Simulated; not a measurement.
Al vacancy in CuAl2 (I4/mcm) (start: the Al site; 48-site cell, 4×4×4 shifted sampling), Cu-rich (Δμ(Al) = -0.044 eV, bounded by AlCu (P-1); only phases computed here count, gases as isolated molecules at 0 K). Method: PBE, PAW (plane waves to 420 eV). In charge state 0 (not spin-polarised) the formation energy is 1.33 eV. The crystal has 4.47 × 10^22 Al sites per cm³.

Question: Estimate the equilibrium concentration at 1300 K in the dilute limit, leaving out vibrational entropy and degeneracy. (CuAl2 melts well below this temperature, so this is a formal extrapolation for the solid.)

Answer: kT = 0.1120 eV; c = N exp(−E_f / kT) = 4.47 × 10^22 × exp(−11.9) ≈ 3 × 10^17 cm^-3. An error of 0.2 eV in E_f moves this by a factor of 6.
